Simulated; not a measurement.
The reference is V in the bcc (W type) structure (space group Im-3m, No. 229; a = 2.959 Å).

The other end (x = 1) is Sc in the bcc (W type) structure (space group Im-3m, No. 229; the high-temperature phase of Sc, which is hcp at ambient conditions): 23.87 Å³/atom, gap zero.

Computed with an electronic-structure code, PBEsol, PAW, cutoff 420 eV, spin-orbit coupling left out.

Base values:

The shortest interatomic distance is 256.2 pm.

One thing is altered: Sc replaces 25.0 % of the V, ordered in a cell of 4 atoms (starting symmetry P4/mmm) and fully relaxed.

Starting cell:

```
ScV3
1.0
    0.00000     0.00000    -3.15347
   -3.15347    -3.15347     0.00000
   -3.15347     3.15347     0.00000
V Sc
3 1
Cartesian
  0.00000   0.00000   0.00000
 -1.57673  -1.57673  -1.57673
 -4.73020  -1.57673  -1.57673
 -3.15347   0.00000   0.00000
```

Task: What does the calculation give for the mixing energy after the change?

Result: The mixing energy comes out as +0.33 eV/atom (to 0.01 eV only: unlike meshes or grids) (against bcc V and bcc Sc, not hcp Sc).

Task: Estimate the effect on the shortest interatomic distance.

Result: The shortest interatomic distance rises by 11.9 pm (256.2 pm → 268.1 pm).

Each cell is one ordered arrangement of few atoms, which overstates ordering effects compared with a random alloy. Whether these cells are dynamically stable was not tested. Starting moments died away, wholly or in part, for x(Sc) = 0.25, 4 atoms, P4/mmm and the base; another magnetic solution may exist. The final runs are not spin-polarised. Sc has a high density of states at the Fermi level and may be magnetic at this level.
